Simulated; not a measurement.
BeSe under load (space group R3m), PBEsol with spin-orbit coupling, rigid bands. Condition of this run: uniaxial stress along [111] of 1 GPa (compression positive) (the target of the relaxation). Band gap 2.29 eV, N_c = 1.87e19 cm⁻³ and N_v = 1.30e19 cm⁻³ at 300 K, direction-averaged conductivity masses of 0.349 mₑ (electrons) and 0.543 mₑ (holes). Take k_BT = 0.02585 eV.

**Question.** What built-in voltage has an abrupt junction with N_A = 1e16 and N_D = 1e17 cm⁻³, all dopants ionised?

**Answer.** V_bi = E_g/e − (k_BT/e) ln(N_c N_v/(N_A N_D)) = 2.29 − 0.02585 × 12.40 = 1.97 V, for the computed gap.

**Question.** Find the intrinsic carrier density and the intrinsic Fermi level.

**Answer.** n_i = √(N_c N_v) exp(−E_g/2k_BT) = 1.56e19 × exp(−44.29) = 9.1e-1 cm⁻³. The level lies (k_BT/2) ln(N_v/N_c) = -5 meV from mid-gap (positive towards the conduction band). Each 0.1 eV added to the gap lowers n_i by a factor of 6.9.

**Question.** What thermal injection velocity √(2k_BT/πm) limits a ballistic channel?

**Answer.** 9.11e6 cm/s for electrons and 7.30e6 cm/s for holes, a ratio of √(m_h/m_e) = 1.25, for dilute carriers and the direction-averaged masses. Under this load holes are lighter along [111] than across it, so their velocity depends on the channel's direction.

Rigid bands with the computed gap, which PBEsol puts too low, so the real n_i is far smaller and V_bi larger; masses take one relaxation time for all states.
